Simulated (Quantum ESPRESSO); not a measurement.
Quantum ESPRESSO run on Ba2P2O7 (Amm2, 33 atoms in the cell): self-consistent single point

Method of the run: PBEsol, GBRV 1.5 ultrasoft (PBESOL) pseudopotentials (plane waves; Quantum ESPRESSO).

The input file:

```fortran
&CONTROL
    calculation = 'scf'
    prefix = 'Ba2P2O7'
    outdir = './out'
    pseudo_dir = './'
    tprnfor = .true.
    tstress = .true.
/
&SYSTEM
    ibrav = 0
    nat = 33
    ntyp = 3
    ecutwfc = 40
    ecutrho = 200
    occupations = 'fixed'
    nbnd = 114
/
&ELECTRONS
    conv_thr = 1.0e-11
    mixing_beta = 0.7
/
ATOMIC_SPECIES
Ba   137.3270  ba_pbesol_v1.uspp.F.UPF
P     30.9738  p_pbesol_v1.5.uspp.F.UPF
O     15.9990  o_pbesol_v1.2.uspp.F.UPF
CELL_PARAMETERS {angstrom}
   7.2746700000     0.0000000000     0.0000000000
   0.0000000000     8.2194600000     4.7370900000
   0.0000000000    -8.2194600000     4.7370900000
ATOMIC_POSITIONS {alat}
Ba    0.5000000000    0.6923415508    0.8978934658
Ba    0.5000000000   -0.6923415508    0.8978934658
Ba    0.5000000000    0.0000000000    0.7998524179
Ba    0.0000000000    0.7995213921    0.4675182704
Ba    0.0000000000   -0.7995213921    0.4675182704
Ba    0.0000000000    0.0000000000    0.3726549610
P     0.2215500000    0.3815810245    0.6427106425
P     0.7784500000   -0.3815810245    0.6427106425
P     0.7784500000    0.3815810245    0.6427106425
P     0.2215500000   -0.3815810245    0.6427106425
P     0.2833300000    0.0000000000    1.2915032683
P     0.7166700000    0.0000000000    1.2915032683
O     0.2966700000    0.5590616218    0.5590996532
O     0.7033300000   -0.5590616218    0.5590996532
O     0.7033300000    0.5590616218    0.5590996532
O     0.2966700000   -0.5590616218    0.5590996532
O     0.2576800000    0.3672542230    0.8492506239
O     0.7423200000   -0.3672542230    0.8492506239
O     0.7423200000    0.3672542230    0.8492506239
O     0.2576800000   -0.3672542230    0.8492506239
O     0.2783900000    0.2079419985    0.5375848005
O     0.7216100000   -0.2079419985    0.5375848005
O     0.7216100000    0.2079419985    0.5375848005
O     0.2783900000   -0.2079419985    0.5375848005
O     0.2368300000   -0.9547660704    0.7489434837
O     0.7631700000    0.9547660704    0.7489434837
O     0.7631700000   -0.9547660704    0.7489434837
O     0.2368300000    0.9547660704    0.7489434837
O     0.2011600000    0.0000000000    1.0969970181
O     0.7988400000    0.0000000000    1.0969970181
O     0.0000000000   -0.4028226544    0.6079769185
O     0.0000000000    0.4028226544    0.6079769185
O     0.5000000000    0.0000000000    1.2451395421
K_POINTS {automatic}
2 2 2  0 0 0
```

Log, with long lists cut:

```
     Message from routine setup:
     using ibrav=0 with symmetry is DISCOURAGED, use correct ibrav instead
     G-vector sticks info
     --------------------
     sticks:   dense  smooth     PW     G-vecs:    dense   smooth      PW
     Sum        3909    3135    899               182581   130673   19759

     bravais-lattice index     =            0
     lattice parameter (alat)  =      13.7471  a.u.
     unit-cell volume          =    3822.9165 (a.u.)^3
     number of atoms/cell      =           33
     number of atomic types    =            3
     number of electrons       =       216.00
     number of Kohn-Sham states=          114
     kinetic-energy cutoff     =      40.0000  Ry
     charge density cutoff     =     200.0000  Ry
     scf convergence threshold =      1.0E-11
     mixing beta               =       0.7000
     number of iterations used =            8  plain     mixing
     Exchange-correlation= SLA  PW   PSX  PSC
                           (   1   4  10   8   0   0   0)

     crystal axes: (cart. coord. in units of alat)
               a(1) = (   1.000000   0.000000   0.000000 )
               a(2) = (   0.000000   1.129874   0.651176 )
               a(3) = (   0.000000  -1.129874   0.651176 )

     reciprocal axes: (cart. coord. in units 2 pi/alat)
               b(1) = (  1.000000  0.000000 -0.000000 )
               b(2) = ( -0.000000  0.442527  0.767842 )
               b(3) = (  0.000000 -0.442527  0.767842 )

     ./ba_pbesol_v1.uspp.F.UPF
     Pseudo is Ultrasoft + core correction, Zval = 10.0
     Using radial grid of  907 points,  7 beta functions with:
     Q(r) pseudized with  6 coefficients,  rinner =    1.700   1.700   1.700
                                                       1.700   1.700   1.700
                                                       1.700

     ./p_pbesol_v1.5.uspp.F.UPF
     Pseudo is Ultrasoft + core correction, Zval =  5.0
   [... lines left out ...]
   [... 22 lines left out ...]
        29        O      tau(  29) = (   0.2011600   0.0000000   1.0969970  )
        30        O      tau(  30) = (   0.7988400   0.0000000   1.0969970  )
        31        O      tau(  31) = (   0.0000000  -0.4028227   0.6079769  )
        32        O      tau(  32) = (   0.0000000   0.4028227   0.6079769  )
        33        O      tau(  33) = (   0.5000000   0.0000000   1.2451395  )

     number of k points=     6
                       cart. coord. in units 2pi/alat
        k(    1) = (   0.0000000   0.0000000   0.0000000), wk =   0.2500000
        k(    2) = (   0.0000000   0.2212636  -0.3839208), wk =   0.5000000
        k(    3) = (   0.0000000   0.0000000  -0.7678416), wk =   0.2500000
        k(    4) = (  -0.5000000   0.0000000   0.0000000), wk =   0.2500000
        k(    5) = (  -0.5000000   0.2212636  -0.3839208), wk =   0.5000000
        k(    6) = (  -0.5000000   0.0000000  -0.7678416), wk =   0.2500000

     Dense  grid:   182581 G-vectors     FFT dimensions: (  64,  81,  81)

     Smooth grid:   130673 G-vectors     FFT dimensions: (  60,  75,  75)

     Initial potential from superposition of free atoms

     starting charge     215.9161, renormalised to     216.0000

     negative rho (up, down):  5.820E-01 0.000E+00
     Self-consistent Calculation

     iteration #  1     ecut=    40.00 Ry     beta= 0.70
     Davidson diagonalization with overlap
     ethr =  1.00E-02,  avg # of iterations =  2.0

     negative rho (up, down):  5.597E-01 0.000E+00

     total energy              =   -1190.75334532 Ry
     estimated scf accuracy    <       7.83394917 Ry

     iteration #  2     ecut=    40.00 Ry     beta= 0.70
     Davidson diagonalization with overlap
     ethr =  3.63E-03,  avg # of iterations =  3.0

     negative rho (up, down):  5.538E-01 0.000E+00

     total energy              =   -1192.87576913 Ry
     estimated scf accuracy    <       8.59550668 Ry

     iteration #  3     ecut=    40.00 Ry     beta= 0.70
     Davidson diagonalization with overlap
     ethr =  3.63E-03,  avg # of iterations =  2.0

     negative rho (up, down):  5.479E-01 0.000E+00

     total energy              =   -1194.27700975 Ry
     estimated scf accuracy    <       0.17704271 Ry

   [... 11 blocks of this kind left out ...]

     iteration # 15     ecut=    40.00 Ry     beta= 0.70
     Davidson diagonalization with overlap
     ethr =  1.00E-13,  avg # of iterations =  4.2

     negative rho (up, down):  5.447E-01 0.000E+00

     total energy              =   -1194.40176876 Ry
     estimated scf accuracy    <          1.9E-11 Ry

     iteration # 16     ecut=    40.00 Ry     beta= 0.70
     Davidson diagonalization with overlap
     ethr =  1.00E-13,  avg # of iterations =  1.0

     negative rho (up, down):  5.447E-01 0.000E+00
     End of self-consistent calculation

          k = 0.0000 0.0000 0.0000 ( 16271 PWs)   bands (ev):

   -20.9442 -20.5562 -20.5433 -20.5158 -20.2229 -20.2090 -16.3400 -16.2078
   -16.1844 -14.9908 -14.9191 -14.9074 -13.7447 -13.6624 -13.6580 -12.8348
   -12.8276 -12.8215 -12.7889 -12.7879 -12.7833 -12.7595 -12.7433 -12.7292
   -12.6930 -12.6418 -12.6406  -6.1150  -6.1071  -6.0419  -5.9072  -5.8207
    -5.7836  -5.7579  -5.7362  -5.7326  -5.6922  -5.6839  -5.6357  -5.5120
    -5.5098  -5.5013  -5.4879  -5.4444  -5.4269  -5.2383  -5.1212  -4.9154
    -1.8449  -1.4445  -1.2385  -0.9001  -0.7738  -0.7494  -0.5178  -0.4684
    -0.4599  -0.4510  -0.3269  -0.3187   0.1942   0.2131   0.5689   0.6197
     0.7261   0.7816   0.9920   1.1899   1.2096   1.3363   1.4698   1.5526
     1.5868   1.6788   1.6970   2.3717   2.3962   2.4027   2.4030   2.5406
     2.5586   2.5657   2.5701   2.6623   2.7570   2.7663   2.7732   2.8831
     2.9160   2.9593   3.3161   3.3573   3.4767   3.5390   3.5734   3.5749
     3.6222   3.6669   3.6707   3.7661   3.8985   3.9026   3.9224   3.9460
     3.9785   4.0171   4.4211   4.5397   9.0901  10.0460  10.0989  10.1169
    10.7715  11.0241

          k = 0.0000 0.2213-0.3839 ( 16332 PWs)   bands (ev):

   -20.9441 -20.5508 -20.5487 -20.5158 -20.2221 -20.2101 -16.3385 -16.1993
   -16.1942 -14.9523 -14.9456 -14.9215 -13.7449 -13.6613 -13.6597 -12.8357
   -12.8226 -12.8030 -12.7936 -12.7790 -12.7748 -12.7675 -12.7374 -12.7202
   -12.7027 -12.6673 -12.6452  -6.1049  -6.1046  -6.0430  -5.8555  -5.8103
    -5.8057  -5.7712  -5.7335  -5.7264  -5.6975  -5.6752  -5.6712  -5.5933
    -5.5273  -5.4974  -5.4844  -5.4738  -5.4293  -5.1219  -5.0384  -5.0058
    -1.6301  -1.5816  -1.4042  -0.9033  -0.7797  -0.7588  -0.5313  -0.5102
    -0.4242  -0.4041  -0.3103  -0.3056   0.2866   0.3606   0.4875   0.6213
     0.6567   0.7064   1.0635   1.1380   1.2056   1.4429   1.4731   1.5696
     1.5878   1.6797   1.7558   2.2281   2.3590   2.3918   2.4050   2.4905
     2.5294   2.5703   2.6404   2.6536   2.6686   2.7119   2.8019   2.8572
     2.9478   2.9688   3.2789   3.3634   3.4314   3.5729   3.5855   3.5992
   [... lines left out ...]
     highest occupied, lowest unoccupied level (ev):     4.5397    9.0901
!    total energy              =   -1194.40176876 Ry
   [... lines left out ...]

     negative rho (up, down):  5.447E-01 0.000E+00

     Forces acting on atoms (cartesian axes, Ry/au):

     atom    1 type  1   force =     0.00000000   -0.00377213    0.00015007
     atom    2 type  1   force =     0.00000000    0.00377213    0.00015007
     atom    3 type  1   force =     0.00000000    0.00000000   -0.00780439
     atom    4 type  1   force =     0.00000000    0.00101495    0.00313063
     atom    5 type  1   force =     0.00000000   -0.00101495    0.00313063
     atom    6 type  1   force =     0.00000000    0.00000000   -0.00382044
   [... 22 lines left out ...]
     atom   29 type  3   force =     0.00047418    0.00000000    0.00539945
     atom   30 type  3   force =    -0.00047418    0.00000000    0.00539945
     atom   31 type  3   force =     0.00000000   -0.00251841   -0.00123327
     atom   32 type  3   force =     0.00000000    0.00251841   -0.00123327
     atom   33 type  3   force =     0.00000000    0.00000000    0.00010812

     Total force =     0.022934     Total SCF correction =     0.000003

     negative rho (up, down):  5.447E-01 0.000E+00
          total   stress  (Ry/bohr**3)                   (kbar)     P=      -26.35
  -0.00017941   0.00000000   0.00000000          -26.39        0.00        0.00
   0.00000000  -0.00018685   0.00000000            0.00      -27.49        0.00
   0.00000000   0.00000000  -0.00017119            0.00        0.00      -25.18

   JOB DONE.
```

The run converged in 16 iterations.

The starting cell comes from a database of computed structures (which also holds hypothetical and non-ambient phases and stackings), without a prior relaxation at this level.

Cost on one core of a shared machine: roughly 40 min.
